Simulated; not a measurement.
Base system: ZrO2 (space group P4_2/nmc, No. 137; a = 3.5844 Å, c = 5.1771 Å).

The other end (x = 1) is HfO₂ (space group P4_2/nmc, No. 137): 10.96 Å³/atom, gap 4.57 eV; this end may not be an ambient phase.

Level of theory: PBEsol (plane waves to 420 eV, PAW, scalar-relativistic without spin-orbit coupling).

For the base:

```
Quantity            Value
---------------  --------
Volume per atom  11.09 Å³
Band gap          4.00 eV
```

The change: Hf replaces 25.0 % of the Zr, ordered in a cell of 12 atoms (starting symmetry Amm2) and fully relaxed.

Starting cell:

```yaml
crystal:
  lattice:
    - [-3.58091, 0.00000, 0.00000]
    - [0.00000, -3.58091, -5.17203]
    - [0.00000, -3.58091, 5.17203]
  atoms:
    - { symbol: Zr, position: [0.00000, 0.00000, 0.00000] }
    - { symbol: Zr, position: [0.00000, 0.50000, 0.50000] }
    - { symbol: Hf, position: [0.50000, 0.50000, 0.00000] }
    - { symbol: Zr, position: [0.50000, 0.00000, 0.50000] }
    - { symbol: O, position: [0.00000, 0.64927, 0.85073] }
    - { symbol: O, position: [0.00000, 0.14927, 0.35073] }
    - { symbol: O, position: [0.00000, 0.39927, 0.10073] }
    - { symbol: O, position: [0.00000, 0.89927, 0.60073] }
    - { symbol: O, position: [0.50000, 0.85073, 0.14927] }
    - { symbol: O, position: [0.50000, 0.35073, 0.64927] }
    - { symbol: O, position: [0.50000, 0.60073, 0.39927] }
    - { symbol: O, position: [0.50000, 0.10073, 0.89927] }
```

### Question
Estimate the effect on the volume per atom, band gap and gap character.

### Answer
The volume per atom drops by 0.033 Å³ (11.09 Å³ → 11.05 Å³); the band gap grows by 0.10 eV (4.00 eV → 4.10 eV); the gap character (in this cell's own zone, which can be folded) amounts to indirect, from a valence-band maximum away from Γ to a conduction-band minimum at Γ, as found on a 9 × 6 × 6 k-mesh.

Each cell is one ordered arrangement of few atoms, which overstates ordering effects compared with a random alloy. With Hf present, leaving out spin-orbit coupling can change the band edges. Whether these cells are dynamically stable was not tested. This is not the structure that ZrO2 has at room temperature and ambient pressure. This is not the structure that HfO2 has at room temperature and ambient pressure.

The program is an electronic-structure code.
